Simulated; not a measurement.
The reference is Sr in the fcc (Cu type) structure (space group Fm-3m, No. 225; a = 5.923 Å). Axes: x, y, z lie along the cube axes.

Computed with PBEsol (PAW, without spin-orbit coupling).

Perturbation: the cell is scaled by 0.9700 in all directions, atoms relaxed at fixed cell.

### Question
Predict the stress tensor and what it implies for the stiffness.

### Answer
Stress of the strained cell less that of the base (GPa, compression positive):
```
    1.3     0.0     0.0
    0.0     1.3     0.0
    0.0     0.0     1.3
```

Then B = −ΔP/(ΔV/V₀) with ΔV/V₀ = -0.0873 gives secant stiffness values (nonlinear terms included at this strain): B ≈ 15 GPa.

As a check, the harmonic strain energy −½ V₀ Δσ:ε is 19 meV/atom; the computed energy rise is 17 meV/atom.

Whether these cells are dynamically stable was not tested.
